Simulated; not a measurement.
# InSe (P6₃/mmc, No. 194; structure not from a measured cell): properties by level of theory

Reference values: band gap 1.17 eV (measured, temperature not stated, no zero-point or thermal correction; as tabulated in Kim et al. (2020), doi:10.1038/s41597-020-00723-8).

| level (code) | band gap (eV) | enthalpy of formation (eV/atom) |
|---|---|---|
| LDA | 0.30 | … |
| PBE | … | -0.526 |
| PBEsol | … | -0.482 |
| r²SCAN | … | -0.681 |

Question: Some entries are withheld; supply them.

Answer: 
- LDA, enthalpy of formation (eV/atom): -0.475
- PBE, band gap (eV): 0.53
- PBEsol, band gap (eV): 0.43
- r²SCAN, band gap (eV): 0.97

Computed values are for a static lattice. Levels without +SOC have no spin–orbit coupling; where heavier elements are present it shifts gaps, mostly down, and can invert bands.  Band gaps are all at the PBEsol cell; enthalpies of formation are at each level's own relaxed cell. Cutoffs differ between the levels. The program's density-functional and Hartree–Fock values are scalar-relativistic unless marked +SOC, with PAW data made under PBE.

Caveats: the relaxation could not lower the start's symmetry, so the cell can be a saddle point above a distorted one (LDA, PBE, PBEsol, r²SCAN). The program's density-functional and Hartree–Fock values are scalar-relativistic unless marked +SOC, with PAW data made under PBE.
